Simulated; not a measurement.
Consider BaH2 (space group P-3m1, No. 164; a = 4.036 Å, c = 3.459 Å).

(Cell as relaxed with PBE-D3(BJ).)

Levels (PAW): PBE-D3(BJ) (420 eV, spin-orbit coupling left out); r2SCAN+rVV10 (500 eV, scalar-relativistic without spin-orbit coupling).

Each level relaxes its own structure.

```json
[
 {"quantity": "volume per atom", "PBE-D3(BJ)": "16.26 Å³", "r2SCAN+rVV10": "16.90 Å³"},
 {"quantity": "lattice parameter a", "PBE-D3(BJ)": "4.036 Å", "r2SCAN+rVV10": "4.089 Å"},
 {"quantity": "lattice parameter c", "PBE-D3(BJ)": "3.459 Å", "r2SCAN+rVV10": "3.502 Å"},
 {"quantity": "band gap", "PBE-D3(BJ)": "0.71 eV", "r2SCAN+rVV10": "1.15 eV"},
 {"quantity": "gap character", "PBE-D3(BJ)": "direct at Γ", "r2SCAN+rVV10": "direct at Γ"},
 {"quantity": "electron mass (principal values)", "PBE-D3(BJ)": "0.29, 1.4, 1.4 mₑ", "r2SCAN+rVV10": "0.30, 1.5, 1.5 mₑ"},
 {"quantity": "hole mass (principal values)", "PBE-D3(BJ)": "0.19, 0.19, 2.0 mₑ", "r2SCAN+rVV10": "0.22, 0.22, 2.2 mₑ"}
]
```

PBE-D3(BJ)'s volume per atom lies 0.64 Å³ below r2SCAN+rVV10's (3.8 %); PBE-D3(BJ)'s lattice parameter a lies 0.053 Å below r2SCAN+rVV10's (1.3 %); PBE-D3(BJ)'s lattice parameter c lies 0.043 Å below r2SCAN+rVV10's (1.2 %); PBE-D3(BJ)'s band gap lies 0.45 eV below r2SCAN+rVV10's; the two agree on the gap character. Neither level is exact; r2SCAN+rVV10 is the comparison here, not a measurement.

Masses are band curvatures over ±0.01 Å⁻¹ around the edge. Relaxations keep the symmetry of their start, so a distortion to a lower symmetry or another phase is not found. The base is a generated model structure; BaH2 need not exist in this form.
